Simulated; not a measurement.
Subject: the energy of configuration A over configuration B. The value is E(A) − E(B).

Cell A: a slab of Al (fcc, Fm-3m) cut along (111), 37 atoms, hexagonal cell of 8.57 Å (63.6 Å²), symmetry Cm within 0.02 Å, 7.8 Å thick under 15 Å of vacuum, in-plane vectors held at the crystal's; planes from bottom to top: Al9 × 4 | O; added, foreign or displaced atoms, above the top plane: O bound to 3 Al at 1.87 Å; spin state with PBE: run without spin, k-point mesh 5×5×1.
```yaml
crystal:
  lattice:
    - [8.57134, 0.00000, 0.00000]
    - [4.28567, 7.42300, 0.00000]
    - [0.00000, 0.00000, 22.99847]
  atoms:
    - { symbol: Al, position: [0.99731, 0.99731, 0.34653] }
    - { symbol: Al, position: [0.33102, 0.99717, 0.34547] }
    - { symbol: Al, position: [0.66450, 0.99732, 0.34647] }
    - { symbol: Al, position: [0.99717, 0.33102, 0.34547] }
    - { symbol: Al, position: [0.33096, 0.33096, 0.34546] }
    - { symbol: Al, position: [0.66343, 0.33210, 0.34555] }
    - { symbol: Al, position: [0.99732, 0.66450, 0.34647] }
    - { symbol: Al, position: [0.33210, 0.66343, 0.34555] }
    - { symbol: Al, position: [0.66344, 0.66344, 0.34551] }
    - { symbol: Al, position: [0.10762, 0.10762, 0.44732] }
    - { symbol: Al, position: [0.44359, 0.10756, 0.44732] }
    - { symbol: Al, position: [0.77441, 0.10979, 0.44858] }
    - { symbol: Al, position: [0.10756, 0.44359, 0.44732] }
    - { symbol: Al, position: [0.44193, 0.44193, 0.44651] }
    - { symbol: Al, position: [0.77462, 0.44194, 0.44646] }
    - { symbol: Al, position: [0.10979, 0.77441, 0.44858] }
    - { symbol: Al, position: [0.44194, 0.77462, 0.44646] }
    - { symbol: Al, position: [0.77437, 0.77437, 0.44857] }
    - { symbol: Al, position: [0.88403, 0.22116, 0.54784] }
    - { symbol: Al, position: [0.21935, 0.21935, 0.54588] }
    - { symbol: Al, position: [0.55270, 0.22128, 0.54788] }
    - { symbol: Al, position: [0.88405, 0.55260, 0.54781] }
    - { symbol: Al, position: [0.22128, 0.55270, 0.54788] }
    - { symbol: Al, position: [0.55270, 0.55270, 0.54319] }
    - { symbol: Al, position: [0.88590, 0.88590, 0.55011] }
    - { symbol: Al, position: [0.22116, 0.88403, 0.54784] }
    - { symbol: Al, position: [0.55260, 0.88405, 0.54781] }
    - { symbol: Al, position: [0.99798, 0.99798, 0.65129] }
    - { symbol: Al, position: [0.32797, 0.00125, 0.64726] }
    - { symbol: Al, position: [0.66131, 0.99774, 0.65133] }
    - { symbol: Al, position: [0.00125, 0.32797, 0.64726] }
    - { symbol: Al, position: [0.32792, 0.32792, 0.64728] }
    - { symbol: Al, position: [0.66716, 0.32262, 0.65166] }
    - { symbol: Al, position: [0.99774, 0.66131, 0.65133] }
    - { symbol: Al, position: [0.32262, 0.66716, 0.65166] }
    - { symbol: Al, position: [0.66696, 0.66696, 0.65156] }
    - { symbol: O, position: [0.55220, 0.55220, 0.68497] }
```

Cell B: a slab of Al (fcc, Fm-3m) cut along (111), 37 atoms, hexagonal cell of 8.57 Å (63.6 Å²), symmetry P3m1 within 0.02 Å, 7.8 Å thick under 16 Å of vacuum, in-plane vectors held at the crystal's; planes from bottom to top: Al9 × 4 | O; added, foreign or displaced atoms, above the top plane: O bound to 3 Al at 1.87 Å; spin state with PBE: run without spin, k-point mesh 5×5×1.
```
CELL_PARAMETERS angstrom
      8.57134     0.00000     0.00000
      4.28567     7.42300     0.00000
      0.00000     0.00000    24.19567
ATOMIC_POSITIONS crystal
  Al 0.99966 0.99966 0.33183
  Al 0.33401 0.99966 0.33183
  Al 0.66648 0.00036 0.33146
  Al 0.99966 0.33401 0.33183
  Al 0.33441 0.33441 0.33173
  Al 0.66451 0.33441 0.33173
  Al 0.00036 0.66648 0.33146
  Al 0.33441 0.66451 0.33173
  Al 0.66648 0.66648 0.33146
  Al 0.11111 0.11111 0.42929
  Al 0.44424 0.11257 0.42841
  Al 0.77652 0.11257 0.42841
  Al 0.11257 0.44424 0.42841
  Al 0.44444 0.44444 0.42808
  Al 0.77652 0.44424 0.42841
  Al 0.11257 0.77652 0.42841
  Al 0.44424 0.77652 0.42841
  Al 0.77778 0.77778 0.42818
  Al 0.88830 0.22252 0.52356
  Al 0.22252 0.22252 0.52356
  Al 0.55551 0.22232 0.52315
  Al 0.88942 0.55450 0.52210
  Al 0.22232 0.55551 0.52315
  Al 0.55551 0.55551 0.52315
  Al 0.88942 0.88942 0.52210
  Al 0.22252 0.88830 0.52356
  Al 0.55450 0.88942 0.52210
  Al 0.99980 0.99980 0.62099
  Al 0.33373 0.99980 0.62099
  Al 0.66783 0.99768 0.61706
  Al 0.99980 0.33373 0.62099
  Al 0.32988 0.32988 0.62136
  Al 0.67358 0.32988 0.62136
  Al 0.99768 0.66783 0.61706
  Al 0.32988 0.67358 0.62136
  Al 0.66783 0.66783 0.61706
  O  0.44444 0.44444 0.65303
```

Computed with an electronic-structure code (plane waves, PAW), its PAW set soft_1, cutoff 420 eV, 500 eV for r2SCAN. The structures are at rest with PBE, within the held lattices; other levels are single points on them. Neutral cells; Fermi-Dirac smearing of at most 0.10 eV in the solids, energies taken to zero width. The lattices are those relaxed with PBE, so at other levels the solids can be strained, which adds to the spread. Cell B is relaxed from a start prepared with the learned potential CHGNet, cell A from one without such preparation, both on a coarser mesh (3×3×1) till forces fall under 0.03 eV/Å, which some starts already meet. A dispersion term (D3(BJ), or D4 for r2SCAN) was computed beside these levels and is taken off wherever the name lacks it. Space groups of crystals are read within 0.01 Å. No zero-point or thermal terms. The structures are the rest points that the relaxations reached, not proven lowest. Values are for these cell sizes. Cell A has symmetry Cm within 0.02 Å and got no random move, so less symmetric positions, which may lie lower, weren't tried. Cell B has symmetry P3m1 within 0.02 Å and got no random move, so less symmetric positions, which may lie lower, weren't tried.

Task: Give the value at the level r2SCAN.

Result: 0.41 eV for A less B, so B lies lower.

Task: How does the value move with the functional?

Result: 
| Functional | value (eV) | less r2SCAN |
|---|---|---|
| PBE | 0.34 | -0.07 |

The levels shown span 0.07 eV, from PBE (0.34) to r2SCAN (0.41).

The program is a quantum-chemistry and plane-wave code.
